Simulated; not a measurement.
Base system: SnS2 in the CdI2 type structure (space group P-3m1, No. 164; a = 3.626 Å, c = 5.573 Å).

Perturbation: cell and atoms relaxed at P = 9 GPa.

Levels (PAW): PBEsol-D3(BJ) (420 eV, no SOC); r2SCAN (500 eV, no spin-orbit coupling); HSE06 (420 eV, without spin-orbit coupling); PBEsol+SOC (420 eV, with spin-orbit coupling); HSE06+SOC (420 eV, with spin-orbit coupling).

One geometry, relaxed with PBEsol-D3(BJ), under each level:

Notes on the quantities. band gap: uncertain, since a band edge found is a saddle point, so the true edge lies elsewhere and the true gap may be smaller.

| level | band gap | lowest conduction level above the VBM at special points |
|---|---|---|
| PBEsol-D3(BJ) | 0.21 eV | K 0.21 eV; L 1.27 eV; Γ 1.44 eV; M 1.54 eV |
| r2SCAN | (withheld) | (withheld) |
| HSE06 | 1.06 eV | K 1.06 eV; L 2.10 eV; Γ 2.47 eV |
| PBEsol+SOC | 0.22 eV | K 0.22 eV; L 1.27 eV; Γ 1.44 eV; M 1.55 eV |
| HSE06+SOC | 1.06 eV | K 1.06 eV; L 2.10 eV; Γ 2.47 eV |

Question: Give the withheld r2SCAN results.

Answer: 
- r2SCAN, band gap: 0.57 eV
- r2SCAN, lowest conduction level above the VBM at special points: K 0.57 eV; L 1.62 eV; Γ 2.02 eV; M 1.89 eV

The other levels were not relaxed again; they use the same geometry. HSE06 gaps are upper bounds (no full band path). Differences between runs with and without spin-orbit coupling are approximate. Relaxations can't break the symmetry they start with, and stability was not tested. Whether a small gap is open or closed can change with the level of theory.
